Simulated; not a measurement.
# Pb: response to strain

The reference is Pb in the fcc (Cu type) structure (space group Fm-3m, No. 225; a = 5.040 Å; relaxed with 0.1 eV smearing). Axes: x, y, z lie along the cube axes.

Strains are applied to the cell and any free atomic positions relax; under biaxial strain the out-of-plane vector relaxes too.

Computed with DFT with PBE, PAW potentials and a 420 eV plane-wave cutoff, no SOC.

Notes on the quantities. energy relative to the base: free energy F.

```json
[
 {"case": "base", "energy relative to the base": "0 meV/atom", "out-of-plane strain": "–", "shortest interatomic distance": "3.564 Å"},
 {"case": "biaxial strain −3.00 %, plane normal [001], relaxed out of plane", "energy relative to the base": "+5.9 meV/atom", "out-of-plane strain": "+4.59 %", "shortest interatomic distance": "3.457 Å"},
 {"case": "biaxial strain −2.50 %, plane normal [001], relaxed out of plane", "energy relative to the base": "+4.0 meV/atom", "out-of-plane strain": "+3.85 %", "shortest interatomic distance": "3.475 Å"},
 {"case": "biaxial strain −1.50 %, plane normal [001], relaxed out of plane", "energy relative to the base": "+1.4 meV/atom", "out-of-plane strain": "+2.31 %", "shortest interatomic distance": "3.510 Å"},
 {"case": "biaxial strain −1.00 %, plane normal [001], relaxed out of plane", "energy relative to the base": "+0.6 meV/atom", "out-of-plane strain": "+1.52 %", "shortest interatomic distance": "3.528 Å"},
 {"case": "biaxial strain −0.50 %, plane normal [001], relaxed out of plane", "energy relative to the base": "+0.1 meV/atom", "out-of-plane strain": "+0.75 %", "shortest interatomic distance": "3.546 Å"},
 {"case": "biaxial strain +0.50 %, plane normal [001], relaxed out of plane", "energy relative to the base": "+0.1 meV/atom", "out-of-plane strain": "-0.75 %", "shortest interatomic distance": "3.559 Å"},
 {"case": "biaxial strain +1.00 %, plane normal [001], relaxed out of plane", "energy relative to the base": "+0.6 meV/atom", "out-of-plane strain": "-1.50 %", "shortest interatomic distance": "3.555 Å"},
 {"case": "biaxial strain +2.00 %, plane normal [001], relaxed out of plane", "energy relative to the base": "+2.1 meV/atom", "out-of-plane strain": "-2.96 %", "shortest interatomic distance": "3.548 Å"},
 {"case": "biaxial strain +2.50 %, plane normal [001], relaxed out of plane", "energy relative to the base": "+3.3 meV/atom", "out-of-plane strain": "-3.71 %", "shortest interatomic distance": "3.544 Å"}
]
```

Stability against distortions was not tested.
